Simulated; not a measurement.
We consider L1₂ (Cu3Au-type) Cu3Au, described by r²SCAN0 (plane waves, PAW).

Numerical settings: plane-wave cutoff 520 eV, 8×8×8 k mesh, Fermi–Dirac smearing 0.05 eV, no spin polarisation, scalar-relativistic PAW data made under PBE.

Computed points:

| V (Å³/atom) | E − E_lowest (meV/atom) | P (GPa) |
|---|---|---|
| 12.464 | 18.24 | 8.99 |
| 12.880 | 2.66 | 3.23 |
| 13.120 | 0.00 | 0.36 |
| 13.448 | 2.87 | -3.07 |
| 13.776 | 12.22 | -6.00 |

Question: Estimate the bulk modulus from the pressures at 12.880 and 13.448 Å³/atom, and compare it with a fit to all energies.

Answer: B = −V dP/dV. Between V = 12.880 and 13.448 Å³/atom, dP/dV = (-3.07 − (3.23))/(13.448 − 12.880) = -11.1 GPa per Å³/atom; at the midpoint 13.164 Å³/atom this gives B ≈ 146 GPa. The third-order Birch–Murnaghan fit gives V0 = 13.153 Å³/atom, B0 = 146 GPa, B′ = 5.1, which lies within 1 % of that estimate.

Measured, for comparison: equilibrium volume per atom 13.18 Å³/atom (temperature not stated, not corrected to a static lattice; as tabulated in Nepal et al. (2019), arXiv:1905.09348). Computed (rounded) less measured: equilibrium volume per atom -0.2 %.

Note: the run has no spin polarisation, so it can have missed a magnetic state.

Spin–orbit coupling is not included; it can shift volumes and moduli of such heavy elements.

Static lattice: no zero-point or thermal effects.
